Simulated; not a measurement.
Start from CsPbBr3 in the cubic perovskite structure (space group Pm-3m, No. 221; a = 6.003 Å). Axes: x, y, z lie along the cube axes.

Level of theory: PBE/PAW, no SOC.

Base values:

The band gap is 1.78 eV. The pressure is 0.00 GPa.

One thing is altered: compressive biaxial strain of 1.80 % in the plane normal to [001], as in epitaxy on a mismatched substrate; the out-of-plane cell vector and the atoms relax.

Task: What does the calculation give for the band gap after the change?

Result: The band gap decreases by 0.216 eV to 1.57 eV.

Task: What happens to the pressure?

Result: The pressure (mean of the normal stresses, compression positive) goes from zero to 0.64 GPa.

Task: How does this affect the electron mass?

Result: The electron mass is 0.090 mₑ out of plane, 0.77 mₑ in plane (at R).

Task: What happens to the energy relative to the base?

Result: The energy increases by 4.4 meV/atom.

With Pb present, leaving out spin-orbit coupling can change the band edges. Masses are band curvatures over ±0.01 Å⁻¹ around the edge. No phonon test of stability was made. Many cubic perovskites are stable only at high temperature; tilts and polar distortions were not tested. This is not the structure that CsPbBr3 has at room temperature and ambient pressure.
